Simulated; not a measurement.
S on the O site in bixbyite In2O3: one set of geometries, relaxed with PBE, evaluated (PAW, plane waves to 420 eV, 500 eV under r2SCAN) with PBE, r2SCAN.

Set-up: 80-site cell; 2×2×2 Γ-centred k-points; start: the O site; charged states image-corrected; no spin–orbit coupling; not converged in cell size; PBE's gap is too narrow, so levels and Fermi-level ranges are squeezed; flagged in the runs: a doubtful potential alignment, a host whose relaxation on this sampling wasn't shown to rest, a strain field that reaches the edge of the cell, host ions not shown at rest.

| quantity | PBE | r2SCAN |
|---|---|---|
| host gap (eV) | 0.94 | 1.44 |
| ε(+1/0) above the VBM (eV) | 0.30 | 0.41 |
| largest moment on one atom at charge +1 (μB) | 0.31 | 0.36 |
| neutral formation energy against O2 molecule in a box, S8 molecule in a box (eV) | 3.03 | 2.81 |

PBE narrows the gap by 0.50 eV against r2SCAN, the highest level run, and puts the level shown 0.11 eV lower above the valence-band maximum (from the rounded values).

The program is a quantum-chemistry and plane-wave code.
